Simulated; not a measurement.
Terminations of the (331) surface of diamond, measured from the surface 'H on every dangling bond'. Atoms come from or go to: Cl: ½ Cl2(g), H: ½ H2(g). ΔE is the energy of forming the row's surface from that one (negative: more stable at these reservoirs); the vacuum level's shift is aligned on the shared bottom. No zero-point or thermal terms. These are constructed structures in small cells; real faces may alloy, dewet or reconstruct in larger ones, and not all known structures of the face are among them. Slabs of about 10 Å with all that they carry, Fermi-Dirac smearing of 0.025 eV. Bottom of the slabs: built like the top, H on every dangling bond, free. Relaxed from the named starts with such symmetry as they have, on meshes of like density; energies extrapolated to zero smearing; no spin-orbit coupling, no U. Spin-polarised runs, if any, are marked in brackets, and their order is one that fits the cell; the others ran without spin. Where a second, spin-polarised start was run, the lower counts. A dash marks a value that is undefined for that row (no clear gap, or no work function of a gapped slab) or was not read reliably on its mesh.

Level of theory: PBE (plane waves to 420 eV, PAW).

| surface | atoms added per 1x1 | ΔE per 1x1 (eV) | slab gap (eV) | shift of the vacuum level (eV) | work function (eV) |
|---|---|---|---|---|---|
| H on every dangling bond | none | 0.00 | 2.41 | 0.00 | – |
| H on 5 of 6 dangling bonds, none on a one-bond C at depth 0.2 Å [spin, 1.0 μB a cell] | -0.5 H | 0.96 | 0.98 | 0.41 | – |
| Cl on a one-bond C at depth 0.2 Å, H on the other 5 dangling bonds | +0.5 Cl, -0.5 H | ? | 2.42 | 1.38 | – |
| one H, on a one-bond C at depth 0.0 Å (1 C–C bonds broke) [spin, 1.0 μB a cell] | -2.5 H | 4.48 | 0.26 | 1.97 | – |
| one H, on a one-bond C at depth 0.8 Å [spin, 1.0 μB a cell] | -2.5 H | 4.22 | 0.47 | 2.57 | – |
| no caps (2 C–C bonds broke) [spin, 1.3 μB a cell] | -3 H | 4.94 | – | 2.94 | 4.81 |
| H on 5 of 6 dangling bonds, none on a one-bond C at depth 0.8 Å [spin, 1.0 μB a cell] | -0.5 H | 0.96 | 1.14 | 0.42 | – |
| one Cl, on a one-bond C at depth 0.8 Å [spin, 1.0 μB a cell] | +0.5 Cl, -3 H | ? | 0.60 | 3.08 | – |
| Cl on a one-bond C at depth 0.8 Å, H on the other 5 dangling bonds | +0.5 Cl, -0.5 H | 0.44 | ? | 1.35 | – |
| one H, on a one-bond C at depth 0.2 Å [spin, 3.0 μB a cell] | -2.5 H | 4.62 | 0.54 | 2.57 | – |
| Cl on a one-bond C at depth 0.0 Å, H on the other 5 dangling bonds | +0.5 Cl, -0.5 H | -0.09 | 2.42 | 1.54 | – |
| H on 5 of 6 dangling bonds, none on a one-bond C at depth 0.0 Å [spin, 1.0 μB a cell] | -0.5 H | 1.02 | ? | 0.60 | – |

Problem. Some entries are withheld; supply them.

Solution. 
- Cl on a one-bond C at depth 0.2 Å, H on the other 5 dangling bonds, ΔE per 1x1 (eV): 0.16
- one Cl, on a one-bond C at depth 0.8 Å [spin, 1.0 μB a cell], ΔE per 1x1 (eV): 4.44
- Cl on a one-bond C at depth 0.8 Å, H on the other 5 dangling bonds, slab gap (eV): 2.40
- H on 5 of 6 dangling bonds, none on a one-bond C at depth 0.0 Å [spin, 1.0 μB a cell], slab gap (eV): 1.34
